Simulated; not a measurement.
Cell of (BaO)3/(AgCl)7 rock salt (001) superlattice on BaO, with its geometry taken from a PBE run:

```yaml
crystal:
  lattice:
    - [3.94120, 0.00000, 0.00000]
    - [0.00000, 3.94120, 0.00000]
    - [0.00000, 0.00000, 28.46852]
  atoms:
    - { symbol: Ba, position: [0.00000, 0.00000, 0.00208] }
    - { symbol: O, position: [0.50000, 0.50000, 0.00484] }
    - { symbol: Ba, position: [0.50000, 0.50000, 0.10000] }
    - { symbol: O, position: [0.00000, 0.00000, 0.10000] }
    - { symbol: Ba, position: [0.00000, 0.00000, 0.19792] }
    - { symbol: O, position: [0.50000, 0.50000, 0.19516] }
    - { symbol: Ag, position: [0.50000, 0.50000, 0.27933] }
    - { symbol: Cl, position: [0.00000, 0.00000, 0.30389] }
    - { symbol: Ag, position: [0.00000, 0.00000, 0.40393] }
    - { symbol: Cl, position: [0.50000, 0.50000, 0.39936] }
    - { symbol: Ag, position: [0.50000, 0.50000, 0.49923] }
    - { symbol: Cl, position: [0.00000, 0.00000, 0.50122] }
    - { symbol: Ag, position: [0.00000, 0.00000, 0.60000] }
    - { symbol: Cl, position: [0.50000, 0.50000, 0.60000] }
    - { symbol: Ag, position: [0.50000, 0.50000, 0.70077] }
    - { symbol: Cl, position: [0.00000, 0.00000, 0.69878] }
    - { symbol: Ag, position: [0.00000, 0.00000, 0.79607] }
    - { symbol: Cl, position: [0.50000, 0.50000, 0.80064] }
    - { symbol: Ag, position: [0.50000, 0.50000, 0.92067] }
    - { symbol: Cl, position: [0.00000, 0.00000, 0.89611] }
```

Method: HSE06 with spin-orbit coupling (plane waves to 420 eV, PAW).  Its k-point mesh 4×4×1, Fermi–Dirac width 0.01 eV. HSE06 ran on meshes of its own (4×4×1); its edges and gaps are taken over the mesh and over extra points off it, mostly where PBE has its edges.

Problem. Give the plane-averaged electrostatic potential energy of an electron along the normal (the smooth PAW potential), about its mean over the cell.

Solution. (z (Å), V (eV)): (0.000, -8.40); (0.445, -6.26); (0.890, 0.20); (1.483, 3.17); (1.928, 1.23); (2.372, -4.36); (2.817, -8.44); (3.410, -3.00); (3.855, 1.95); (4.300, 3.14); (4.745, 0.82); (5.338, -7.26); (5.783, -7.87); (6.227, -2.28); (6.672, 2.13); (7.265, 1.61); (7.710, -1.34); (8.155, -4.68); (8.600, -4.36); (9.193, 2.64); (9.638, 6.73); (10.083, 7.23); (10.527, 5.03); (10.972, -2.49); (11.565, -6.23); (12.010, -0.25); (12.455, 5.60); (12.900, 6.74); (13.493, 2.56); (13.938, -4.85); (14.383, -6.43); (14.827, -0.32); (15.420, 6.63); (15.865, 6.75); (16.310, 3.08); (16.755, -4.50); (17.348, -5.22); (17.793, 2.10); (18.238, 6.57); (18.682, 6.80); (19.127, 3.37); (19.720, -6.00); (20.165, -5.53); (20.610, 1.58); (21.055, 6.26); (21.648, 5.99); (22.093, 0.79); (22.538, -5.80); (22.982, -5.37); (23.575, 4.28); (24.020, 7.14); (24.465, 6.93); (24.910, 3.41); (25.503, -3.87); (25.948, -4.99); (26.393, -1.74); (26.838, 1.23); (27.431, 2.47); (27.875, -1.53); (28.320, -7.36)
